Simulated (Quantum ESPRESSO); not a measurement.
**A self-consistent single point of Ag (Fm-3m, 1 atom in the cell) with Quantum ESPRESSO**

Level of theory: PBE, PseudoDojo stringent norm-conserving (PBE) pseudopotentials (plane waves; Quantum ESPRESSO 7.5).

Input:

```fortran
&CONTROL
 calculation = 'scf',
 prefix = 'ag',
 outdir = './tmp/',
 pseudo_dir = './',
 tprnfor = .true.,
 tstress = .true.,
/
&SYSTEM
 ibrav = 2,
 celldm(1) = 7.5893593247,
 nat = 1,
 ntyp = 1,
 ecutwfc = 85,
 occupations = 'smearing',
 smearing = 'marzari-vanderbilt',
 degauss = 0.0036749,
/
&ELECTRONS
 conv_thr = 1e-10,
 mixing_beta = 0.7,
/
ATOMIC_SPECIES
Ag   107.8682  Ag.upf
ATOMIC_POSITIONS {crystal}
Ag    0.0000000000    0.0000000000    0.0000000000
K_POINTS {automatic}
19 19 19  0 0 0
```

Output (repeated stretches shortened):

```
     G-vector sticks info
     --------------------
     sticks:   dense  smooth     PW     G-vecs:    dense   smooth      PW
     Sum         673     673    211                11575    11575    2085

     bravais-lattice index     =            2
     lattice parameter (alat)  =       7.5894  a.u.
     unit-cell volume          =     109.2837 (a.u.)^3
     number of atoms/cell      =            1
     number of atomic types    =            1
     number of electrons       =        19.00
     number of Kohn-Sham states=           14
     kinetic-energy cutoff     =      85.0000  Ry
     charge density cutoff     =     340.0000  Ry
     scf convergence threshold =      1.0E-10
     mixing beta               =       0.7000
     number of iterations used =            8  plain     mixing
     Exchange-correlation= PBE
                           (   1   4   3   4   0   0   0)

     crystal axes: (cart. coord. in units of alat)
               a(1) = (  -0.500000   0.000000   0.500000 )
               a(2) = (   0.000000   0.500000   0.500000 )
               a(3) = (  -0.500000   0.500000   0.000000 )

     reciprocal axes: (cart. coord. in units 2 pi/alat)
               b(1) = ( -1.000000 -1.000000  1.000000 )
               b(2) = (  1.000000  1.000000  1.000000 )
               b(3) = ( -1.000000  1.000000 -1.000000 )

     ./Ag.upf
     Pseudo is Norm-conserving + core correction, Zval = 19.0
     Using radial grid of 1538 points,  6 beta functions with:

     atomic species   valence    mass     pseudopotential
     Ag               19.00   107.86820     Ag( 1.00)

     48 Sym. Ops., with inversion, found

   Cartesian axes

     site n.     atom                  positions (alat units)
         1        Ag     tau(   1) = (   0.0000000   0.0000000   0.0000000  )

     number of k points=   220  Marzari-Vanderbilt smearing, width (Ry)=  0.0037

     Number of k-points >= 100: set verbosity='high' to print them.

     Dense  grid:    11575 G-vectors     FFT dimensions: (  32,  32,  32)

     Initial potential from superposition of free atoms

     starting charge      18.9995, renormalised to      19.0000

     Self-consistent Calculation

     iteration #  1     ecut=    85.00 Ry     beta= 0.70
     Davidson diagonalization with overlap
     ethr =  1.00E-02,  avg # of iterations =  3.6

     Threshold (ethr) on eigenvalues was too large:
     Diagonalizing with lowered threshold

     Davidson diagonalization with overlap
     ethr =  3.40E-04,  avg # of iterations =  1.1

     total energy              =    -310.00688260 Ry
     estimated scf accuracy    <       0.06489973 Ry

     iteration #  2     ecut=    85.00 Ry     beta= 0.70
     Davidson diagonalization with overlap
     ethr =  3.42E-04,  avg # of iterations =  2.0

     total energy              =    -310.02432498 Ry
     estimated scf accuracy    <       0.04743337 Ry

     iteration #  3     ecut=    85.00 Ry     beta= 0.70
     Davidson diagonalization with overlap
     ethr =  2.50E-04,  avg # of iterations =  2.0

     total energy              =    -310.03399251 Ry
     estimated scf accuracy    <       0.00010360 Ry

   [... 4 blocks of this kind left out ...]

     iteration #  8     ecut=    85.00 Ry     beta= 0.70
     Davidson diagonalization with overlap
     ethr =  2.86E-12,  avg # of iterations =  1.0

     total energy              =    -310.03403326 Ry
     estimated scf accuracy    <          1.7E-10 Ry

     iteration #  9     ecut=    85.00 Ry     beta= 0.70
     Davidson diagonalization with overlap
     ethr =  8.74E-13,  avg # of iterations =  2.0

     End of self-consistent calculation

     Number of k-points >= 100: set verbosity='high' to print the bands.

     the Fermi energy is    18.7331 ev

!    total energy              =    -310.03403326 Ry
     estimated scf accuracy    <          1.2E-12 Ry
     smearing contrib. (-TS)   =      -0.00000458 Ry
     internal energy E=F+TS    =    -310.03402868 Ry

     The total energy is F=E-TS. E is the sum of the following terms:
     one-electron contribution =    -114.34145159 Ry
     hartree contribution      =      68.75638163 Ry
     xc contribution           =     -46.36267002 Ry
     ewald contribution        =    -218.08628870 Ry

     convergence has been achieved in   9 iterations

     Forces acting on atoms (cartesian axes, Ry/au):

     atom    1 type  1   force =     0.00000000    0.00000000    0.00000000

     Total force =     0.000000     Total SCF correction =     0.000000

          total   stress  (Ry/bohr**3)                   (kbar)     P=      114.88
   0.00078093   0.00000000   0.00000000          114.88        0.00        0.00
   0.00000000   0.00078093  -0.00000000            0.00      114.88       -0.00
   0.00000000  -0.00000000   0.00078093            0.00       -0.00      114.88

   JOB DONE.
```

The run converged in 9 iterations.

The starting cell comes from a database of computed structures (which also holds hypothetical and non-ambient phases and stackings), without a prior relaxation at this level. Its lattice was rescaled by a random factor within 2.5 % of one. With a pressure of about 11 GPa the cell is away from its equilibrium volume at this level.

Cost on one core of a shared machine: roughly 30 s.
